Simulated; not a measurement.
Take Yb in the fcc (Cu type) structure (space group Fm-3m, No. 225) as the base.

```
Yb
1.0
    0.00000     2.53459     2.53459
    2.53459     0.00000     2.53459
    2.53459     2.53459     0.00000
Yb
1
Direct
  0.00000   0.00000   0.00000
```

Cartesian axes are those of the cell as printed.

The values are results of PBEsol, without spin-orbit coupling, not measurements.

Strains are applied to the cell and any free atomic positions relax; under biaxial strain the out-of-plane vector relaxes too.

One change was made to it. Results:

| quantity | base | after |
|---|---|---|
| shortest interatomic distance | 3.584 Å | 3.417 Å |
| energy relative to the base (free energy F) | 0 meV/atom | +23 meV/atom |
| pressure (mean of the normal stresses, compression positive) | 0.0 GPa | 1.7 GPa |

Name the change that was made.
A. biaxial strain +1.48 %, plane normal [111], relaxed out of plane
B. biaxial strain −1.34 %, plane normal [110], relaxed out of plane
C. biaxial strain −4.66 %, plane normal [110], relaxed out of plane

C, biaxial strain −4.66 %, plane normal [110], relaxed out of plane. For comparison, the energy relative to the base in the other runs: biaxial strain +1.48 %, plane normal [111], relaxed out of plane gives +2.5 meV/atom; biaxial strain −1.34 %, plane normal [110], relaxed out of plane gives +1.9 meV/atom.

The state of the 4f shell was not checked for lower solutions. No phonon test of stability was made. Seeded moments were not kept for the base. The final runs are not spin-polarised.
